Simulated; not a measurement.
Start from MoTe₂ (space group P6_3/mmc, No. 194; a = 3.4340 Å, c = 13.3294 Å; layered, stacked along the Cartesian z axis). Axes: x lies along a and z along c of the hexagonal cell.

All numbers come from Kohn–Sham DFT with the PBEsol-D3(BJ) functional, run with PAW and 420 eV plane waves, without spin-orbit coupling.

Before the change:

The smallest direct gap comes out as 0.79 eV and the band gap comes out as 0.33 eV.

Perturbation: the cell is compressed by 2.40 % along x with no lateral relaxation, atoms relaxed at fixed cell.

How does this affect the smallest direct gap, energy relative to the base and band gap?

The smallest direct gap drops by 0.114 eV to 0.67 eV; the energy rises by 6.9 meV/atom; the band gap shrinks by 0.12 eV (0.33 eV → 0.21 eV).

With Te present, leaving out spin-orbit coupling can change the band edges. The cells carry an imposed strain or load. Whether these cells are dynamically stable was not tested. The zero or small gap of MoTe2 under uniaxial strain ε_xx = −2.40 % can change with the level of theory.
